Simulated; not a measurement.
Computed paths: interstitial O in Nb2O5 (C2/c), charge state -2

Defect migration in Nb2O5 (C2/c): interstitial O, charge state -2. All values below come from PBE, PAW (plane waves to 420 eV).

112-site cell at the relaxed PBE lattice, the Γ point alone, smearing 0.01 eV, spin-restricted, no finite-size correction. No zero-point or tunnelling terms. The charge state is imposed; whether it is stable for some Fermi level was not computed. Sites that were not tried may lie lower.

Barriers: single points on a 2×2×2 k-point mesh shifted by half a step at the bands' geometries.

| Route | Start site over the lowest site run (eV) | Hop (Å) | Forward barrier (eV) | Backward barrier (eV) | Neighbours at the start | Neighbours at the saddle | Saddle order | Forward, on the band's own sampling (eV) |
|---|---|---|---|---|---|---|---|---|
| several atoms move together, O the farthest | 0.00 | 1.25 | 0.57 | 0.57 | Nb at 1.97, Nb at 2.02; O at 2.25, O at 2.28, O at 2.31 Å | Nb at 1.83, Nb at 2.28; O at 2.32, O at 2.36 Å | not checked | 0.57 |

Paths come from CI-NEB runs.   A further band (several atoms move together, O the farthest, 1.48 Å) gave 0.57 eV forward on its own sampling, 0.57 eV above the lowest site run, but a shoulder points to a second hump between its images, so it is not taken as a result.
